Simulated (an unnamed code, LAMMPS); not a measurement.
# Amorphous carbon, 512 atoms, cooled at 50 K/ps under 6 GPa

Cell 16.64 × 16.64 × 16.64 Å, C512, 512 atoms. Prepared with Erhart-Albe potential (SiC_Erhart-Albe.tersoff) (LAMMPS): heated to 4700 K at 1.8 g/cm3, cooled to 500 K at 50 K/ps under 6 GPa, released and minimised. 

Computed with PBE, support functions at accuracy medium on the grid of 420 eV (PAW; the unnamed code).

Basis: localised support functions (accuracy medium) on a full density matrix. k-points: zone centre alone; occupations: Fermi-Dirac, 0.050 eV; spin polarisation not allowed. No spin-orbit coupling.

Geometry partly relaxed: the largest remaining force component is 2.017 eV/Å.

```yaml
energy over the perfect crystal(s), per atom: 0.693 eV/atom
electronic_character_of_the_cell: no gap resolved at this smearing
coordination (neighbours within 1.691 Å): 3.7 % 2-fold, 87.5 % 3-fold, 8.8 % 4-fold
C-C bonds, mean ± spread: 1.479 ± 0.072 Å
bond angles, mean ± spread: 117.7° ± 11.1°
pressure: -7.73 GPa
cost_of_the_final_run: about 70 core-minutes (a rough figure), 17 SCF iterations, 11 GiB
```
